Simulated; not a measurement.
NiPt, response to strain

Consider NiPt (space group P4/mmm, No. 123; a = 2.681 Å, c = 3.571 Å; ferromagnetic; a cell from a computed database, its experimental status unchecked; relaxed with 0.1 eV smearing). Axes: x, y, z lie along a, b, c of the conventional cell.

Strains are applied to the cell and any free atomic positions relax; under biaxial strain the out-of-plane vector relaxes too.

Calculations: PBEsol (PAW; 420 eV plane waves; without spin-orbit coupling).

Notes on the quantities. pressure: mean of the normal stresses, compression positive; energy relative to the base: free energy F.

```tsv
case	pressure	energy relative to the base	volume per atom	space group
base	0.0 GPa	0 meV/atom	12.84 Å³	P4/mmm (No. 123)
biaxial strain +0.84 %, plane normal [001], relaxed out of plane	-1.6 GPa	–	12.91 Å³	P4/mmm (No. 123)
uniaxial strain ε_zz = −4.70 %	12.1 GPa	+28 meV/atom	12.23 Å³	P4/mmm (No. 123)
uniaxial strain ε_zz = −0.71 %	1.7 GPa	+0.6 meV/atom	12.74 Å³	P4/mmm (No. 123)
uniaxial strain ε_zz = +1.18 %	-2.6 GPa	+1.6 meV/atom	12.99 Å³	P4/mmm (No. 123)
tensor shear ε_yz = +1.64 %	0.3 GPa	+5.7 meV/atom	12.83 Å³	P2/m (No. 10)
```

Other magnetic orders, which the real material may have, were not ruled out. No phonon test of stability was made. Seeded moments were not kept for uniaxial strain ε_zz = −4.70 %.
